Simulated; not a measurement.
Consider Al2CdS4 (space group I-4, No. 82; a = 5.521 Å, c = 10.154 Å). Axes: x, y, z lie along a, b, c of the conventional cell.

Structures relaxed with PBEsol, spin-orbit coupling left out.

Base:

Simulated powder pattern, Cu Kα1, λ = 1.54056 Å (kinematic, ideal powder, no thermal factors, no anomalous dispersion; the 14 strongest lines at most, above 2 %, up to 2θ = 90°):

| 2θ (°) | I/Imax (%) | hkl |
|---|---|---|
| 17.45 | 16 | (002) |
| 18.27 | 42 | (101) |
| 22.76 | 27 | (110) |
| 28.82 | 100 | (112) |
| 30.96 | 20 | (103) |
| 37.04 | 19 | (202) |
| 37.45 | 23 | (121) |
| 42.44 | 10 | (114) |
| 46.48 | 23 | (220) |
| 48.69 | 40 | (204) |
| 55.62 | 27 | (132) |
| 59.48 | 11 | (116) |
| 78.68 | 8.9 | (316) |
| 87.86 | 13 | (244) |

Perturbation: the cell is stretched by 1.50 % along z with no lateral relaxation; the atoms relax in the strained cell.

Problem. Where do the lines fall after the change?

Solution. 
Simulated powder pattern, Cu Kα1, λ = 1.54056 Å (kinematic, ideal powder, no thermal factors, no anomalous dispersion; the 14 strongest lines at most, above 2 %, up to 2θ = 90°):

| 2θ (°) | I/Imax (%) | hkl |
|---|---|---|
| 17.19 | 17 | (002) |
| 18.21 | 42 | (101) |
| 22.76 | 26 | (110) |
| 28.66 | 100 | (112) |
| 30.62 | 20 | (103) |
| 36.91 | 19 | (202) |
| 37.42 | 23 | (121) |
| 41.98 | 10 | (114) |
| 46.48 | 23 | (220) |
| 48.28 | 41 | (204) |
| 55.53 | 27 | (132) |
| 58.67 | 11 | (116) |
| 77.96 | 9.1 | (316) |
| 87.55 | 13 | (244) |

The indices refer to the base's conventional cell; one index is shown for lines that coincide.

Whether these cells are dynamically stable was not tested.
